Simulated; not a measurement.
ZnS, thickness series

The reference is ZnS in the zinc blende structure (space group F-43m, No. 216; a = 5.4435 Å). Axes: x, y, z lie along the cube axes.

Free-standing slabs (2 atom(s) a layer) normal to [110] with 15 Å of vacuum; in-plane cell held at bulk.

Computed with an electronic-structure code, PBE, PAW, cutoff 420 eV, without spin-orbit coupling, earlier PAW set.

Notes on the quantities. excess energy per area of both faces: slab less bulk energy over the cell's area: twice a surface energy.

```json
[
 {"variant": "base", "excess energy per area of both faces": "–", "band gap": "2.01 eV", "thickness between the outermost nuclei": "–"},
 {"variant": "1 layer", "excess energy per area of both faces": "–", "band gap": "2.35 eV", "thickness between the outermost nuclei": "–"},
 {"variant": "2 layers", "excess energy per area of both faces": "0.63 J/m²", "band gap": "2.81 eV", "thickness between the outermost nuclei": "2.20 Å"},
 {"variant": "3 layers", "excess energy per area of both faces": "0.90 J/m²", "band gap": "2.42 eV", "thickness between the outermost nuclei": "4.08 Å"},
 {"variant": "4 layers", "excess energy per area of both faces": "0.82 J/m²", "band gap": "2.42 eV", "thickness between the outermost nuclei": "6.06 Å"},
 {"variant": "5 layers", "excess energy per area of both faces": "___", "band gap": "2.34 eV", "thickness between the outermost nuclei": "7.95 Å"},
 {"variant": "6 layers", "excess energy per area of both faces": "0.83 J/m²", "band gap": "___", "thickness between the outermost nuclei": "9.89 Å"},
 {"variant": "7 layers", "excess energy per area of both faces": "0.83 J/m²", "band gap": "2.25 eV", "thickness between the outermost nuclei": "11.81 Å"}
]
```

Q: Some entries are withheld; estimate them.

A: 
- 5 layers, excess energy per area of both faces: 0.84 J/m²
- 6 layers, band gap: 2.29 eV

Slab and bulk use different k-meshes, which limits the precision of the excess energy. Semilocal Kohn–Sham gaps tend to fall short of experiment. No phonon test of stability was made.
